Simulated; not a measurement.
```
CELL_PARAMETERS angstrom
      4.05397     0.00000     0.00000
      0.00000     5.73216     0.00000
      0.00000     0.00000    36.07313
ATOMIC_POSITIONS crystal
  Zn 0.00000 0.03173 0.00000
  Se 0.50000 0.25701 0.00000
  Cu 0.50000 0.46724 0.05621
  I  0.00000 0.75427 0.06185
  Cu 0.00000 0.98862 0.12374
  I  0.50000 0.26646 0.12242
  Cu 0.50000 0.48548 0.18549
  I  0.00000 0.76407 0.18613
  Cu 0.00000 0.98680 0.24886
  I  0.50000 0.26480 0.24857
  Cu 0.50000 0.48629 0.31144
  I  0.00000 0.76439 0.31158
  Cu 0.00000 0.98647 0.37439
  I  0.50000 0.26453 0.37432
  Cu 0.50000 0.48634 0.43716
  I  0.00000 0.76442 0.43718
  Cu 0.00000 0.98641 0.50000
  I  0.50000 0.26448 0.50000
  Cu 0.50000 0.48634 0.56284
  I  0.00000 0.76442 0.56282
  Cu 0.00000 0.98647 0.62561
  I  0.50000 0.26453 0.62568
  Cu 0.50000 0.48629 0.68856
  I  0.00000 0.76439 0.68842
  Cu 0.00000 0.98680 0.75114
  I  0.50000 0.26480 0.75143
  Cu 0.50000 0.48548 0.81451
  I  0.00000 0.76407 0.81387
  Cu 0.00000 0.98862 0.87626
  I  0.50000 0.26646 0.87758
  Cu 0.50000 0.46724 0.94379
  I  0.00000 0.75427 0.93815
```

Method: PBE (plane waves to 420 eV, PAW). Scalar-relativistic, without spin–orbit coupling; PBE gaps are too small against experiment; with elements this heavy it can move edges by tenths of an eV. Its k-point mesh 6×4×1, Fermi–Dirac width 0.01 eV.

### Question
This cell holds two materials in layers. Name them, and give its gap.

### Answer
A (110) superlattice of 1 layers of ZnSe and 15 of CuI (both in the zinc blende type), in-plane lattice that of ZnSe; the cell holds Zn1Se1Cu15I15.
| Item | Value |
|---|---|
| strain of bulk CuI held on this lattice, in plane and along the normal | -5.70 %, then +5.45 % |
| PBE gap of the superlattice over the mesh and listed points off it | 0.98 eV |
